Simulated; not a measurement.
```
CELL_PARAMETERS angstrom
      0.05361     3.28031     3.28031
      3.28031     0.05361     3.28031
      3.28031     3.28031     0.05361
ATOMIC_POSITIONS crystal
  Cd 0.00157 0.00157 0.00157
  Te 0.24843 0.24843 0.24843
```

The numbers are results of PBEsol with spin-orbit coupling, rigid bands (plane waves, PAW), not measurements. Condition of this run: uniaxial stress along [111] of -1 GPa (compression positive) (the target of the relaxation). How the cell was made: cell and atoms relaxed with PBEsol, then loaded as said.

Problem. Predict the hole conductivity mass (n e² τ/σ) at 300 K from the conductivity along a cube axis (x, y or z). Is it heavier along [111] or across it?

Solution. 0.37 mₑ along each cube axis. The mass isn't isotropic: under this tension holes are heavier along [111] than across it.

Problem. And the band gap?

Solution. 0.31 eV at this level; semilocal functionals usually fall short of the measured gap.

Rigid bands, one relaxation time for all states, no polarons.
